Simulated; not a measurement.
This input is the reference run, CaF₂ in the fluorite structure (space group Fm-3m, No. 225), computed with PBE, without spin-orbit coupling:

Input:
```yaml
crystal:
  lattice:
    - [0, 2.7554807719, 2.7554807719]
    - [2.7554807719, 0, 2.7554807719]
    - [2.7554807719, 2.7554807719, 0]
  atoms:
    - { symbol: Ca, position: [0, 0, 0] }
    - { symbol: F, position: [0.25, 0.25, 0.25] }
    - { symbol: F, position: [0.75, 0.75, 0.75] }
basis: { ecutwfc: 420, ecutrho_ratio: 4, xc_grid: 2, fft_grid_basis: typed }
kpoints: { mp_grid: { grid: [10, 10, 10] } }
hamiltonian:
  xc: pbe
  dispersion: none
  pseudopotentials: { kind: paw }
scf: { occupations: { method: fermi_dirac, width: 0.05 }, convergence: { dr2_threshold: 0.0000000003 } }
output: { forces: true, stress: true }
checkpoint: { write: state.ck, write_every: 1000 }
```

Q: Write the input for this change: a free-standing slab of 5 layers (15 atoms, 3 a layer) is cut normal to [111], with 15 Å of vacuum and the in-plane cell held at bulk.

A: 
Input:
```yaml
crystal:
  lattice:
    - [3.8968382785, 0, 0]
    - [1.9484191392, 3.3747609436, 0]
    - [0, 0, 29.3178980886]
  atoms:
    - { symbol: F, position: [0.6666666667, 0.1666666667, 0.2558164292] }
    - { symbol: Ca, position: [0.3333333333, -0.1666666667, 0.282947937] }
    - { symbol: F, position: [1, 0.5, 0.3100794449] }
    - { symbol: F, position: [1.3333333333, -0.1666666667, 0.3643424607] }
    - { symbol: Ca, position: [1, -0.5, 0.3914739685] }
    - { symbol: F, position: [1.6666666667, 0.1666666667, 0.4186054764] }
    - { symbol: F, position: [2, -0.5, 0.4728684921] }
    - { symbol: Ca, position: [1.6666666667, -0.8333333333, 0.5] }
    - { symbol: F, position: [2.3333333333, -0.1666666667, 0.5271315079] }
    - { symbol: F, position: [2.6666666667, -0.8333333333, 0.5813945236] }
    - { symbol: Ca, position: [2.3333333333, -1.1666666667, 0.6085260315] }
    - { symbol: F, position: [3, -0.5, 0.6356575393] }
    - { symbol: F, position: [3.3333333333, -1.1666666667, 0.6899205551] }
    - { symbol: Ca, position: [3, -1.5, 0.717052063] }
    - { symbol: F, position: [3.6666666667, -0.8333333333, 0.7441835708] }
basis: { ecutwfc: 420, ecutrho_ratio: 4, xc_grid: 2, fft_grid_basis: typed }
kpoints: { mp_grid: { grid: [10, 10, 1] } }
hamiltonian:
  xc: pbe
  dispersion: none
  pseudopotentials: { kind: paw }
scf: { occupations: { method: fermi_dirac, width: 0.05 }, convergence: { dr2_threshold: 0.0000000015 } }
relax: { f_tol: 0.01, max_steps: 50 }
output: { forces: true, stress: true }
checkpoint: { write: state.ck, write_every: 1000 }
```
This is the input that was run; other choices of cell and start would serve too.

Stability against distortions was not tested.
